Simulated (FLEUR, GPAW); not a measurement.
A GPAW input for a self-consistent single point of CoGa (P1, 2 atoms in the cell) (DFT PBE, plane waves, GPAW PAW datasets PBE (gpaw-data 1.0.1)):

```python
from ase import Atoms
from ase.units import GPa
from gpaw import GPAW

atoms = Atoms(['Ga', 'Co'],
              cell=[[2.880000, 0.000000, 0.000000],
                    [0.000000, 2.880000, 0.000000],
                    [0.000000, 0.000000, 2.880000]],
              positions=[[1.493539, 1.417476, 1.460428],
                         [-0.053539, 0.022524, -0.020428]],
              pbc=True)

calc = GPAW(mode={'name': 'pw', 'ecut': 850},
            xc='PBE',
            kpts={'size': (8, 8, 8), 'gamma': True},
            occupations={'name': 'fermi-dirac', 'width': 0.1},
            nbands=-10,
            convergence={'density': 1e-05, 'energy': 1e-05},
            symmetry={'symmorphic': False, 'tolerance': 0.0005},
            maxiter=100,
            txt='-')

atoms.calc = calc

energy = atoms.get_potential_energy()
print('Energy (eV):', round(energy, 6))
forces = atoms.get_forces()
print('Forces (eV/Ang):')
print(forces.round(5))
stress = atoms.get_stress()
print('Stress (GPa, Voigt):', (stress / GPa).round(4))
```

Task: Give the FLEUR input for the same structure, mesh, smearing and functional.

Result: One input that does it (others would too):

Input of the input generator:

```
CoGa FLAPW
&input film=f /
5.4424112389 0.0000000000 0.0000000000
0.0000000000 5.4424112389 0.0000000000
0.0000000000 0.0000000000 5.4424112389
1.0
1.0 1.0 1.0

2
31 0.5185900000 0.4921790000 0.5070930000
27 -0.0185900000 0.0078210000 -0.0070930000

&comp jspins=1 /
&kpt div1=8 div2=8 div3=8 gamma=t /
&end /
```

```xml
<?xml version="1.0" encoding="UTF-8" standalone="no"?>
<fleurInput fleurInputVersion="0.39">
   <comment>
      CoGa FLAPW                                                                                          
   </comment>
   <calculationSetup>
      <cutoffs Kmax="4.5" Gmax="22.5" GmaxXC="22.5" numbands="0"/>
      <scfLoop itmax="60" minDistance="0.00001" maxIterBroyd="15" imix="Anderson" alpha="0.05" precondParam="0.0" spinf="2.0"/>
      <coreElectrons ctail="T" frcor="F" kcrel="0" coretail_lmax="0"/>
      <xcFunctional name="pbe" relativisticCorrections="F"/>
      <magnetism jspins="1"/>
      <soc l_soc="F" theta="0.0" phi="0.0" spav="F"/>
      <expertModes spex="0" secvar="F"/>
      <geometryOptimization l_f="T" forcealpha="1.0" forcemix="BFGS" epsdisp="0.00001" epsforce="0.00001"/>
      <ldaU l_linMix="F" mixParam="0.05" spinf="1.0"/>
   </calculationSetup>
   <cell>
      <bzIntegration valenceElectrons="38.0" mode="hist" fermiSmearingEnergy="0.00367493">
         <kPointListSelection listName="default-1"/>
         <!-- k-points included here -->
         <xi:include xmlns:xi="http://www.w3.org/2001/XInclude" href="kpts.xml"> </xi:include>
      </bzIntegration>
      <!-- symmetry operations included here -->
      <xi:include xmlns:xi="http://www.w3.org/2001/XInclude" href="sym.xml"> </xi:include>
      <bulkLattice scale="1.0">
         <bravaisMatrix>
            <row-1>    5.4424112389000001     0.0000000000000000     0.0000000000000000</row-1>
            <row-2>    0.0000000000000000     5.4424112389000001     0.0000000000000000</row-2>
            <row-3>    0.0000000000000000     0.0000000000000000     5.4424112389000001</row-3>
         </bravaisMatrix>
      </bulkLattice>
   </cell>
   <atomSpecies>
      <species name="Gallium (Ga)" element="Ga" atomicNumber="31">
         <mtSphere radius="2.18" gridPoints="721" logIncrement="0.017"/>
         <atomicCutoffs lmax="8" lnonsphr="6"/>
         <electronConfig flipSpins="F">
            <coreConfig>(1s1/2) (2s1/2) (2p1/2) (2p3/2)</coreConfig>
            <valenceConfig>(3s1/2) (3p1/2) (3p3/2) (4s1/2) (3d3/2) (3d5/2) (4p1/2) (4p3/2)</valenceConfig>
            <stateOccupation state="(4p1/2)" spinUp="0.1666666666667" spinDown="0.1666666666667"/>
            <stateOccupation state="(4p3/2)" spinUp="0.3333333333333" spinDown="0.3333333333333"/>
         </electronConfig>
         <energyParameters s="4" p="4" d="3" f="4"/>
         <lo type="SCLO" l="0" n="3" eDeriv="0"/>
         <lo type="SCLO" l="1" n="3" eDeriv="0"/>
         <lo type="SCLO" l="1" n="3" eDeriv="1"/>
         <lo type="HELO" l="2" n="4" eDeriv="0"/>
         <lo type="HELO" l="2" n="4" eDeriv="1"/>
         <lo type="SCLO" l="3" n="4" eDeriv="2"/>
      </species>
      <species name="Cobalt (Co)" element="Co" atomicNumber="27">
         <mtSphere radius="2.18" gridPoints="721" logIncrement="0.017"/>
         <atomicCutoffs lmax="8" lnonsphr="6"/>
         <electronConfig flipSpins="F">
            <coreConfig>(1s1/2) (2s1/2) (2p1/2) (2p3/2)</coreConfig>
            <valenceConfig>(3s1/2) (3p1/2) (3p3/2) (4s1/2) (3d3/2) (3d5/2)</valenceConfig>
            <stateOccupation state="(3d3/2)" spinUp="1.4" spinDown="1.4"/>
            <stateOccupation state="(3d5/2)" spinUp="2.1" spinDown="2.1"/>
         </electronConfig>
         <energyParameters s="4" p="4" d="3" f="4"/>
         <lo type="SCLO" l="0" n="3" eDeriv="0"/>
         <lo type="SCLO" l="1" n="3" eDeriv="0"/>
         <lo type="SCLO" l="1" n="3" eDeriv="1"/>
         <lo type="SCLO" l="2" n="3" eDeriv="2"/>
         <lo type="SCLO" l="3" n="4" eDeriv="2"/>
      </species>
   </atomSpecies>
   <atomGroups>
      <atomGroup species="Gallium (Ga)">
         <relPos label="                   1">-.4814100000 .4921790000 -.4929070000</relPos>
         <force calculate="T" relaxXYZ="TTT"/>
      </atomGroup>
      <atomGroup species="Cobalt (Co)">
         <relPos label="                   2">-.0185900000 .0078210000 -.0070930000</relPos>
         <force calculate="T" relaxXYZ="TTT"/>
      </atomGroup>
   </atomGroups>
   <output dos="F" band="F" slice="F">
      <checks vchk="F" cdinf="F"/>
      <bandDOS minEnergy="-.5*Htr" maxEnergy="0.5*Htr" sigma="0.015" storeEVData="T"/>
      <vacuumDOS vacdos="F" integ="F" star="F" nstars="0" locx1="0.0" locy1="0.0" locx2="0.0" locy2="0.0" nstm="0" tworkf="0.0"/>
      <unfoldingBand unfoldBand="F" supercellX="1" supercellY="1" supercellZ="1"/>
      <plotting iplot="0" polar="F">
         <plot TwoD="T" vec1="  1.0  0.0  0.0" vec2="  0.0  1.0  0.0" vec3="  0.0  0.0  1.0" zero="  0.0  0.0  0.0" file="plot"/>
      </plotting>
      <chargeDensitySlicing numkpt="0" minEigenval="0.0" maxEigenval="0.0" nnne="0" pallst="F"/>
      <specialOutput eonly="F"/>
      <magneticCircularDichroism mcd="F" energyLo="-10.0" energyUp="0.0"/>
   </output>
  <!-- We include the file relax.xml here to enable relaxations (see documentation) -->
  <xi:include xmlns:xi="http://www.w3.org/2001/XInclude" href="relax.xml"> <xi:fallback/> </xi:include>
</fleurInput>
```

Basis settings and potentials, where a program has them, do not carry over. This input uses DFT, PBE, all-electron FLAPW (FLEUR), scalar-relativistic valence.

The starting cell has typed, rounded lattice constants, without a prior relaxation at this level. For this run, on top of that: atoms moved at random.
